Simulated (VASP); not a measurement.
## BP: energy against the displacement of an atom

BP (zinc blende, F-43m, 11.552 Å³/atom and stress up to 0.01 GPa in the relaxed cell, cube axes along x, y and z) under a displacement u of the P atom at (1.130, 1.130, 1.130) Å, one of 2 in the cell, and of all its periodic images, along (0, 0, 1). PBEsol in VASP (plane waves, PAW), 600 eV, 12×12×12 Γ-centred mesh, Gaussian smearing 0.05 eV; the cell and the other atoms are held.

Here q stands for square of the displacement and y for E less E0.

| square of the displacement (Å²) | E less E0 (meV/cell) |
|---|---|
| 0.0000 | 0.0 |
| 0.0004 | 3.9 |
| 0.0016 | 15.5 |
| 0.0049 | 47.3 |
| 0.0324 | ? |

Q: Using a straight line, estimate the missing y at q = 0.0324 from the other rows, showing the fit.

A: Means: q 0.0017250, y 16.67. About the means, the sum of products is 0.14307 and the sum of squares of q is 1.4827e-5; the slope is their ratio. Least squares gives y = 0.03 + 9649·q. Residuals (row less fit): -0.03, 0.01, 0.03, -0.01; standard error 0.03 (degrees of freedom: 2). By symmetry the energy is the same for u and −u. Twice the slope is the force constant of this zone-centre displacement, 19.30 ± 0.02 eV/Å². At the withheld row, y = 0.03 + 9649 × 0.0324 = 312.66 meV/cell. The calculation gives 306.1 meV/cell, 6.56 meV/cell below the prediction (2.1 % of the range of y in the table). The row lies outside the fitted rows, so this is an extrapolation. The scatter of the fitted rows lies at the last printed digit.

A polynomial of degree 2 through the 6 other runs of the series gives 306.7 there, so most of the miss is curvature that the fit leaves out. This level leaves no gap over 0.05 eV at displacement 0.180 Å. Rows are the converged runs of the series near zero and its far end, less any whose ions stayed unrelaxed beside relaxed ones; series whose fitted rows scatter by over a few per cent of the range, as at a crossing or softening among them, aren't shown in this form. Most that stay on the fit to the last digits aren't either.
